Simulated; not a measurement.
Consider Ge2Sb2Te5 (space group P-3m1, No. 164; a = 4.223 Å, c = 16.871 Å). Axes: x lies along a and z along c of the hexagonal cell.

Computed with PBEsol/PAW, without spin-orbit coupling.

Now apply this change: every lattice vector is stretched by 1.42 %, atoms relaxed at fixed cell.

### Question
Predict the stress tensor and what it implies for the stiffness.

### Answer
Stress of the strained cell less that of the base (GPa, compression positive):
```
  -1.67    0.00    0.00
   0.00   -1.67    0.00
   0.00    0.00   -1.06
```

Then B = −ΔP/(ΔV/V₀) with ΔV/V₀ = 0.0432 gives secant stiffness values (nonlinear terms included at this strain): B (at held cell shape, above the free-shape value) ≈ 34 GPa.

As a check, the harmonic strain energy −½ V₀ Δσ:ε is 5.6 meV/atom; the computed energy rise is 6.1 meV/atom.

Stability against distortions was not tested.
